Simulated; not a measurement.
## Monolayer 1H WSe2 under +6 % biaxial strain

These are HSE06, at the PBE geometry (plane waves to 420 eV, PAW) values and carry that method's errors.

Slab: 3 atoms; k 6x6x1, smearing 0.025 eV, dipole-corrected; single point; on the structure that PBE left under its start's symmetry; no spin, no spin-orbit, no U.

The gap of the slab on its k-mesh is 1.06 eV and the highest filled level below the top vacuum level is 5.50 eV. The cost is very roughly 4 core-minutes.
